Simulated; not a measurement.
Band offset of Si/ZnS (110) on Si by the potential line-up, from a (110) superlattice of 7 layers of Si and 7 of ZnS (both in the zinc blende type), in-plane lattice that of Si; the cell holds Si14Zn7S7. Offsets are the edge of ZnS less that of Si.

Levels used, each named beside its values: PBE (plane waves to 420 eV, PAW); HSE06 (plane waves to 420 eV, PAW). Geometries and values that name no level are of the first. No spin–orbit coupling; PBE gaps are too small against experiment. Its k-point mesh 6×5×1, Fermi–Dirac width 0.01 eV. HSE06 ran on meshes of its own (5×4×5); its edges and gaps are taken over the mesh and over extra points off it, mostly where PBE has its edges.

```
quantity (eV)                                           Si    ZnS
---------------------------------------------------  -----  -----
valence edge over the bulk's mean potential (HSE06)  4.333  1.431
conduction edge over the same (HSE06)                5.494  4.603
```

In the superlattice the mean electrostatic potential energy in ZnS lies +1.206 eV against that in Si (PBE).

Task: Work out the offsets and the type of alignment.

Result: Valence: 1.431 − (4.333) + (+1.206) = -1.70 eV. Conduction: 4.603 − (5.494) + (+1.206) = +0.31 eV. The junction is type I (straddling).
